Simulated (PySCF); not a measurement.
PySCF 2.14.0, PBE/gth-dzvp, GTH-PBE pseudopotentials, periodic, gdf: diamond, 2 atoms. Basis and mesh were picked for this test and aren't claimed converged.

```yaml
cell: 2.52, 2.52, 2.52 Å; 60, 60, 60°
task: energy
method: pbe
basis: gth-dzvp
two_electron_scheme: gdf
pseudo: gth-pbe
k mesh: 2×2×2
mol.max_memory: 64000 MB
mf.init_guess: minao (default)
mf.DIIS: CDIIS (default)
mf.diis_space: 8 (default)
basis_functions: 26
grid_points: 26425
k-points: 8
```

It runs on a single node (Arm Neoverse V2, 96 cores on 1 socket, no SMT, 1 L3 cache group).

Times are wall-clock medians of two to five runs, from launch to exit, with nothing else on the machine. Unless noted, each process is bound to its own block of adjacent cores. The build: PyPI wheel: OpenMP (GNU), a bundled serial OpenBLAS 0.3.3 under its C layer, NumPy's threaded OpenBLAS held to generic ARMv8 kernels, libcint, Libxc; another build can shift the numbers. Scratch files lie in a memory file system.

Started as
```bash
OMP_NUM_THREADS=32 OPENBLAS_NUM_THREADS=1 python -u run.py
```
(32 threads, 1 BLAS thread, two_electron_scheme = gdf) it takes 8.8 s and 6 Fock builds (products with the orbital Hessian counted alike).

Q: How long does it take after this change: two_electron_scheme = fftdf?

A: About 12 s (3 runs within 22 %): 1.4× as long. The largest move is in exchange-correlation on the grid (vxc): 1.2 s to 3.5 s. As resolved by the program: FFT mesh [7 7 7] against [47 47 47]. Change in the result: energy 12 meV/atom.
